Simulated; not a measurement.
## HfO2 under a change: biaxial strain −1.84 %, plane normal [110], relaxed out of plane

Base system: HfO2 in the fluorite structure (space group Fm-3m, No. 225; a = 5.098 Å). Axes: x, y, z lie along the cube axes.

Modification: biaxial strain −1.84 %, plane normal [110], relaxed out of plane (Cartesian); in-plane vectors clamped, the third vector and the atoms free.

Calculations: DFT with PBE, PAW potentials and a 420 eV plane-wave cutoff, scalar-relativistic without spin-orbit coupling, earlier PAW set. Γ-centred 11×11×11 mesh, Fermi–Dirac width 0.05 eV.

- Space group: Immm (No. 71) (base Fm-3m (No. 225))
- Shortest interatomic distance: 2.175 Å (base 2.208 Å)
- Energy relative to the base (free energy F): +9.8 meV/atom
- Pressure (mean of the normal stresses, compression positive): 5.27 GPa (base 0.00 GPa)
- Band gap: 3.66 eV (an upper bound: an edge found on the path is not a true extremum; the changed cell) (base 3.75 eV)
- Out-of-plane strain: +1.72 %
- Ratio −ε⊥/ε∥: 0.94
- Mean in-plane stress (compression positive): +7.9 GPa

Final structure (turned so that z lies along the plane normal):

```
CELL_PARAMETERS angstrom
      3.53859     0.00000     0.00000
      0.00000     5.00432     0.00000
      1.76929     2.50216     1.83348
ATOMIC_POSITIONS crystal
  Hf 0.00000 0.00000 0.00000
  O  0.50000 0.74731 0.00000
  O  0.50000 0.25269 0.00000
```

Spin-orbit coupling, missing from the scalar runs, can matter with Hf. No phonon test of stability was made. This is not the structure that HfO2 has at room temperature and ambient pressure.
